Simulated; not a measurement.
Input:

```yaml
crystal:
  lattice:
    - [0.00000, 3.01110, 3.01110]
    - [3.01110, 0.00000, 3.01110]
    - [3.01110, 3.01110, 0.00000]
  atoms:
    - { symbol: S, position: [0.00000, 0.00000, 0.00000] }
    - { symbol: Pb, position: [0.50000, 0.50000, 0.50000] }
```

No spin polarisation.

The values are results of an electronic-structure code, r2SCAN, PAW, cutoff 500 eV, no SOC, earlier PAW set, not measurements. Γ-centred 10×10×10 mesh, Fermi–Dirac width 0.05 eV.

Task: Predict the gap character, electron mass, band gap and width of the top valence band.

Result: 
- Gap character = direct at L
- Electron mass = 0.21 mₑ along k, 0.17 mₑ across (at L)
- Band gap = 0.78 eV
- Width of the top valence band = 3.27 eV

With Pb present, leaving out spin-orbit coupling can change the band edges. The cells carry an imposed strain or load. Effective masses come from finite differences of ±0.01 Å⁻¹. Along k means along the line from Γ to the band edge. Stability against distortions was not tested. The cell was made from PbS in the rock salt structure (space group Fm-3m, No. 225) by this change: isotropic strain +0.79 %.
